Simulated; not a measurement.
# How the equilibrium lattice constant a of rock-salt ZnS (model structure) (like a known high-pressure phase) moves with the method

No measured value is used here.

```
level (code)           value (Å)
---------------------  ---------
LDA               4.966
PBE               5.103
PBEsol                …
PBE-D3(BJ)        5.033
PBE-D4            5.038
rVV10                 …
r²SCAN                …
r²SCAN-D4         5.041
r²SCAN+rVV10      5.043
```

Fill in the missing entries.


- PBEsol, value (Å): 5.018
- rVV10, value (Å): 5.146
- r²SCAN, value (Å): 5.062

The program's density-functional and Hartree–Fock values are scalar-relativistic unless marked +SOC, with PAW data made under PBE.

A model structure was made by putting elements into a prototype or built by hand; it is no filed structure, need not be a known phase, and can be a saddle point held by its symmetry.
